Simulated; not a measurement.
## Relaxation of cell and atoms of Ni3Bi (Pm-3m, 4 atoms in the cell) at several settings

```
Ni3Bi
1.0
    3.82201     0.00000     0.00000
    0.00000     3.82201     0.00000
    0.00000     0.00000     3.82201
Ni Bi
3 1
Cartesian
  0.00000   1.91101   1.91101
  1.91101   0.00000   1.91101
  1.91101   1.91101   0.00000
  0.00000   0.00000   0.00000
```
Moments meant for the start (each program seeds them in its own way; μB, in the order of the atoms Ni Ni Ni Bi): 2.0 2.0 2.0 0.0.

Base: RPBE, default PAW files made with PBE. Its settings: basis.ecutwfc = 420 eV; kpoints.mp_grid.grid = 9 9 9; hamiltonian.xc = rpbe; hamiltonian.pseudopotentials = {kind: paw} (the program's default PAW files); magnetization.spin_polarized = true; scf.occupations.method = cold; scf.occupations.width = 0.272 eV. Starting volume 13.96 Å³ per atom.

Each line gives the change from the base single point and the result:

- hamiltonian.dispersion: default → d3bj; relax: default → cell and atoms [DFT, RPBE-D3BJ, plane waves, default PAW files made with PBE]: pressure 0.00 GPa; final cell a = 3.611 Å, b = 3.611 Å, c = 3.611 Å, α = 90.00°, β = 90.00°, γ = 90.00°; final volume per atom 11.78 Å³; relaxation steps 8. The D3(BJ) pair terms were fitted to molecules and leave out metallic screening, so they can overbind dense metals strongly: this contraction comes from the correction and shouldn't be taken for the compound's real volume.
- relax: default → cell and atoms: pressure -0.04 GPa; final cell a = 3.873 Å, b = 3.873 Å, c = 3.873 Å, α = 90.00°, β = 90.00°, γ = 90.00°; final volume per atom 14.53 Å³; relaxation steps 4; free energy against the base single point -9.4 meV/atom.

The starting cell comes from a database of computed structures (which also holds hypothetical and non-ambient phases and stackings), without a prior relaxation at this level. The starting moments vanished: the run ended non-magnetic, which need not be the lowest state. The program warned that a starting moment was not kept. The program's pressure includes its estimate of the finite-basis (Pulay) stress.

Left out of this page: 1 run of the series outside the window shown, repeating another row's setting, or not comparable.

Keys are those of the program.
